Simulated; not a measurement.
Hops of point defects in rock-salt LiF, each between lowest sites run for its defect: PBE bands (plane waves to 420 eV, PAW, climbing-image NEB) beside r2SCAN single points (500 eV) at the PBE geometries. Static nuclei, no finite-size correction. The rows are a random draw from the bands that converged and passed our checks of state and shape. Saddle orders were checked for a part of the study's bands only and are not shown. Vacancies start on their lattice site; split forms were not set up. Charge states are imposed.

| Row | Defect | Route | Hop (Å) | Cell and PBE mesh | r2SCAN k-points | PBE barrier x (eV) | r2SCAN barrier y (eV) |
|---|---|---|---|---|---|---|---|
| 1 | interstitial Li, charge +1 | Li moves farthest | 2.02 | 64 sites, Γ | same mesh | 0.52 | 0.53 |
| 2 | interstitial Li, charge +1 | Li moves farthest | 1.67 | 64 sites, Γ | same mesh | 0.53 | 0.55 |
| 3 | interstitial H, charge -1 | H moves farthest | 2.03 | 64 sites, Γ | same mesh | 0.26 | 0.26 |
| 4 | F vacancy, charge +1 | a nearby F jumps into the vacancy | 2.72 | 64 sites, Γ | same mesh | 0.71 | 0.73 |
| 5 | interstitial Cu, charge +1 | Li moves farthest | 1.78 | 64 sites, Γ | same mesh | 0.19 | 0.21 |
| 6 | Li vacancy, charge -1 | a nearby Li jumps into the vacancy | 2.70 | 64 sites, Γ | same mesh | 0.58 | 0.59 |
| 7 | interstitial F, charge -1 | F moves farthest | 1.63 | 64 sites, Γ | same mesh | 0.33 | ? |

Problem. Fit a straight line y = a x + b to rows 1 to 6, predict row 7, and compare with the computed value.

Solution. Means: x̄ = 0.465, ȳ = 0.478 eV. Sums: Sxx = 0.198, Sxy = 0.201 eV². So a = Sxy/Sxx = 1.015 and b = ȳ − a x̄ = 0.006 eV, with a scatter of 0.01 eV about the line. Row 7: 1.015 × 0.33 + 0.006 ≈ 0.34 eV. The computed r2SCAN value is 0.33 eV, -0.01 eV from the line, about as much as the scatter. The line only summarises these rows of one host.
